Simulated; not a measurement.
Start from CoP$_{3}$ (space group Im-3, No. 204; non-magnetic).

```
CELL_PARAMETERS angstrom
     -3.81990     3.81990     3.81990
      3.81990    -3.81990     3.81990
      3.81990     3.81990    -3.81990
ATOMIC_POSITIONS crystal
  Co 0.00000 0.00000 0.50000
  Co 0.50000 0.50000 0.50000
  Co 0.00000 0.50000 0.00000
  Co 0.50000 0.00000 0.00000
  P  0.85285 0.65276 0.50561
  P  0.14715 0.34724 0.49439
  P  0.14715 0.65276 0.79990
  P  0.85285 0.34724 0.20010
  P  0.50561 0.85285 0.65276
  P  0.49439 0.14715 0.34724
  P  0.79990 0.14715 0.65276
  P  0.20010 0.85285 0.34724
  P  0.65276 0.50561 0.85285
  P  0.34724 0.49439 0.14715
  P  0.65276 0.79990 0.14715
  P  0.34724 0.20010 0.85285
```

Cartesian axes are those of the cell as printed.

Calculations: Kohn–Sham DFT with the PBEsol functional, run with PAW and 420 eV plane waves, no SOC.

Modification: an isotropic linear strain of −1.27 %; the atoms relax in the strained cell.

Stress of the strained cell less that of the base (GPa, compression positive):
```
    7.0     0.0     0.0
    0.0     7.0     0.0
    0.0     0.0     7.0
```

**Question.** Which secant stiffness values (nonlinear terms included at this strain) does this give?

**Answer.** B = −ΔP/(ΔV/V₀) with ΔV/V₀ = -0.0376: B ≈ 185 GPa.

As a check, the harmonic strain energy −½ V₀ Δσ:ε is 12 meV/atom; the computed energy rise is 11 meV/atom.

A case with no gap was solved on a k-mesh chosen for an insulator, which is coarse for it. Whether these cells are dynamically stable was not tested. Seeded moments were not kept for the base. The final runs are not spin-polarised.
